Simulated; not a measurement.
A set of cells, compared by their band gap.

Cell A: C3N4 (P-43m), 7 atoms in the cell; this is a cell from a database of computed structures that this text hasn't matched to a measured one, k-point mesh 10×10×10 on the run's own vectors.
```
CELL_PARAMETERS angstrom
      3.43818     0.00000     0.00000
      0.00000     3.43818     0.00000
      0.00000     0.00000     3.43818
ATOMIC_POSITIONS crystal
  C  0.00000 0.00000 0.50000
  C  0.50000 0.00000 0.00000
  C  0.00000 0.50000 0.00000
  N  0.24562 0.24562 0.75438
  N  0.24562 0.75438 0.24562
  N  0.75438 0.75438 0.75438
  N  0.75438 0.24562 0.24562
```

Cell B: C3N4 (P6₃/m), 14 atoms in the cell; this is a cell from a database of computed structures that this text hasn't matched to a measured one, k-point mesh 14×6×6 on the run's own vectors.
```yaml
crystal:
  lattice:
    - [0.00000, 0.00000, 2.41133]
    - [6.41527, 0.00000, 0.00000]
    - [-3.20764, 5.55579, 0.00000]
  atoms:
    - { symbol: C, position: [0.75000, 0.77322, 0.59480] }
    - { symbol: C, position: [0.25000, 0.22678, 0.40520] }
    - { symbol: C, position: [0.25000, 0.17843, 0.77322] }
    - { symbol: C, position: [0.75000, 0.82157, 0.22678] }
    - { symbol: C, position: [0.75000, 0.40520, 0.17843] }
    - { symbol: C, position: [0.25000, 0.59480, 0.82157] }
    - { symbol: N, position: [0.75000, 0.03339, 0.70339] }
    - { symbol: N, position: [0.25000, 0.96661, 0.29661] }
    - { symbol: N, position: [0.25000, 0.33000, 0.03339] }
    - { symbol: N, position: [0.75000, 0.67000, 0.96661] }
    - { symbol: N, position: [0.75000, 0.29661, 0.33000] }
    - { symbol: N, position: [0.25000, 0.70339, 0.67000] }
    - { symbol: N, position: [0.75000, 0.66667, 0.33333] }
    - { symbol: N, position: [0.25000, 0.33333, 0.66667] }
```

Cell C: C3N4 (I-43d), 14 atoms in the cell; relaxed from a cell in the Crystallography Open Database, a dense cubic form known chiefly from prediction, k-point mesh 10×10×10 on the run's own vectors.
```
CELL_PARAMETERS angstrom
     -2.71115     2.71115     2.71115
      2.71115    -2.71115     2.71115
      2.71115     2.71115    -2.71115
ATOMIC_POSITIONS crystal
  N  0.56669 0.56669 0.56669
  N  0.50000 0.00000 0.43331
  N  0.00000 0.93331 0.50000
  N  0.43331 0.50000 0.00000
  N  0.50000 0.00000 0.93331
  N  0.06669 0.06669 0.06669
  N  0.93331 0.50000 0.00000
  N  0.00000 0.43331 0.50000
  C  0.12500 0.87500 0.25000
  C  0.25000 0.12500 0.87500
  C  0.37500 0.62500 0.75000
  C  0.75000 0.37500 0.62500
  C  0.87500 0.25000 0.12500
  C  0.62500 0.75000 0.37500
```

All numbers come from an electronic-structure code, plane waves with PAW, the program's default PAW set, cutoff 500 eV. The structures are at rest with r2SCAN. Neutral cells; Fermi-Dirac smearing of at most 0.05 eV in the solids, energies taken to zero width. The structures are the rest points that the relaxations reached, not proven lowest. A dispersion term ran beside these levels; it doesn't touch the electrons. Gaps are highest filled to lowest empty Kohn-Sham level on the run's k-point mesh, states of defects and surfaces included; edges off the mesh make the true gap smaller, and under 0.08 eV counts as none.

Problem. Give the band gap (eV) at the level r2SCAN, cell by cell.

Solution. 
| system | r2SCAN |
|---|---|
| A | 2.97 (direct) |
| B | 3.78 (indirect) |
| C | 3.41 (indirect) |

With r2SCAN the value is lowest for A and highest for B.
